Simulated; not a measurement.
N on the 1x1 (0001) surface of W2C (cut with top plane 3 W), one in a 1x1 cell, energies for each (23.8 Å²). Energies are against ½ N2(g), without zero-point or thermal terms; each row is named by its start.

Host crystal: W2C, a metal or without a clear band gap (PBE).

Level of theory: PBE (plane waves to 420 eV, PAW).

Model: 18-atom slab, 7.0 Å thick at the start under the adsorbate (thin: gaps and levels are the slab's own), 6x6x1 mesh, Fermi-Dirac 0.1 eV, dipole correction, 8 atoms held, the rest relaxed; each run with such symmetry as its start has; spin where the adsorbate may keep a moment, no spin-orbit, no U, no dispersion correction.

A negative adsorption energy means that the adsorbate is more stable on the surface than in its reference. Starts that drift may end in the same place. Heights count from the host atoms within 0.3 Å of the top one.

| starting site | E_ads (eV) | height (Å) | nearest host atom (Å) | bonded to | Δ work function (eV) | lateral drift (Å) | moment (μB) |
|---|---|---|---|---|---|---|---|
| top W | -1.82 | 1.09 | W 1.98 | 3 W | 0.02 | 1.8 | 0.0 |
| over C at depth 1.1 Å | [?] | [?] | W 2.04 | 3 W | 0.19 | 0.0 | – |
| hollow W-W-W over W at depth 2.3 Å | -1.82 | 1.09 | W 1.98 | 3 W | 0.02 | 0.0 | – |
| hollow W-W-W over C at depth 3.5 Å | -2.61 | 1.07 | W 1.98 | 3 W | 0.32 | 0.0 | – |
| bridge W-W (span 2.9 Å) | -2.61 | 1.07 | W 1.98 | 3 W | 0.32 | 0.8 | – |

### Question
What belongs in the gaps?

### Answer

- over C at depth 1.1 Å, E_ads (eV): -1.17
- over C at depth 1.1 Å, height (Å): 1.16
